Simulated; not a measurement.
PbTiO3 in the cubic perovskite structure (space group Pm-3m, No. 221)

```cif
data_O3PbTi
_chemical_formula_sum 'Pb1 Ti1 O3'
_space_group_name_H-M_alt 'P 1'
_space_group_IT_number 1
_cell_length_a 3.91951
_cell_length_b 3.91951
_cell_length_c 3.91951
_cell_angle_alpha 90.000
_cell_angle_beta 90.000
_cell_angle_gamma 90.000
loop_
_space_group_symop_operation_xyz
  'x, y, z'
loop_
_atom_site_label
_atom_site_type_symbol
_atom_site_fract_x
_atom_site_fract_y
_atom_site_fract_z
_atom_site_occupancy
Pb1 Pb 0.00000 0.00000 0.00000 1
Ti1 Ti 0.50000 0.50000 0.50000 1
O1 O 0.00000 0.50000 0.50000 1
O2 O 0.50000 0.50000 0.00000 1
O3 O 0.50000 0.00000 0.50000 1
```

Calculations: PBEsol/PAW, no spin-orbit coupling, earlier PAW set. Γ-centred 9×9×9 mesh, Fermi–Dirac width 0.05 eV.

| Quantity | Result |
|---|---|
| Volume per atom | 12.04 Å³ |
| Density | 8.36 g/cm³ |
| Band gap | 1.58 eV, direct at X |
| Hole mass | 0.22 mₑ along k, 0.74 mₑ across |
| Lowest conduction-band minima above the VBM | Γ 1.58 eV; a point along ⟨100⟩, about 0.1 Å⁻¹ from Γ 1.58 eV; X along ⟨100⟩ 1.58 eV; a point along ⟨111⟩, about 0.7 Å⁻¹ from Γ 2.61 eV |
| Total energy | -3183.548 eV/atom (σ→0; compares only within this code and set-up) |

Spin-orbit coupling, missing from the scalar runs, can matter with Pb. Effective masses come from finite differences of ±0.01 Å⁻¹. Along k means along the line from Γ to the band edge. No phonon test of stability was made. The final runs are not spin-polarised. Many cubic perovskites are stable only at high temperature; tilts and polar distortions were not tested. This is not the structure that PbTiO3 has at room temperature and ambient pressure.
